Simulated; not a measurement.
# By hand: formation energy of BiClO (P4/nmm) from the elements

Consider the formation energy of BiClO (P4/nmm) from the elements. Reaction: Bi (R-3m) + 1/2 Cl2 (gas) + 1/2 O2 (gas) → BiClO (P4/nmm). The sign is products less reactants. The value is per atom of the solid.

BiClO (P4/nmm), 6 atoms in the cell. Conventional cell: a = b = 3.906 Å, c = 7.351 Å, α = β = γ = 90.00°.

Method: PAW, neutral cells at 0 K with nuclei at rest, on structures from PBE+D3(BJ). The program runs with its default PAW set. The runs are scalar-relativistic, without spin-orbit coupling.

Total energies of the cells in eV, at zero smearing width. They compare only within one column; the weights balance every element.

| cell | atoms | weight | PBE+D3(BJ) |
|---|---|---|---|
| BiClO (P4/nmm) | 6 | +1 | -28091.17728 |
| Bi (R-3m) | 2 | −1 | -24793.99222 |
| Cl2 (gas) | 2 | −1 | -2158.91685 |
| O2 (gas) | 2 | −1 | -1129.94420 |

PBE+D3(BJ): (-28091.17728) − (-24793.99222) − (-2158.91685) − (-1129.94420) = -8.324 eV; dividing by 6 atoms gives -1.39 eV/atom.

What follows from the PBE+D3(BJ) value: A formula unit of BiClO has 3 atoms, so it forms with -1.3873 × 3 = -4.162 eV, or -401.6 kJ/mol at 96.485 kJ/mol per eV.
